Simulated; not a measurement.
Structures of equal composition on the (115) surface of silicon: 2 pairs of surface atoms bonded, P on one of 6 surface atoms, no caps; 2 pairs of surface atoms bonded, P on one of 6 atoms under the surface, no caps. Each slab is a 2x1 cell with one P atom; energies are given per 1x1 cell, so half the difference per P atom, and moments per 2x1 cell. The slabs share one bottom face, and each structure is named by its start. These are constructed structures in small cells; real faces may alloy, dewet or reconstruct in larger ones, and not all known structures of the face are among them. Slabs of 48 Si and P atoms a 2x1 cell, Fermi-Dirac smearing of 0.025 eV. Bottom of the slabs: built like the top, H on every dangling bond, free. Relaxed from the named starts with such symmetry as they have, on meshes of like density; energies extrapolated to zero smearing; spin only where a row says so; no spin-orbit coupling, no U. Brackets mark spin-polarised runs, whose order is one that fits the cell. Where a second, spin-polarised start was run, the lower counts.

The numbers are results of PBE (plane waves to 420 eV, PAW), not measurements.

**Question.** Put the candidates in order of energy per 1x1 cell, lowest first, for PBE.

**Answer.** 2 pairs of surface atoms bonded, P on one of 6 surface atoms, no caps (0.000 eV [spin, 1.0 μB a 2x1 cell], gap 0.42 eV on the mesh), 2 pairs of surface atoms bonded, P on one of 6 atoms under the surface, no caps (0.494 eV [spin, 1.0 μB a 2x1 cell], gap 0.33 eV on the mesh)
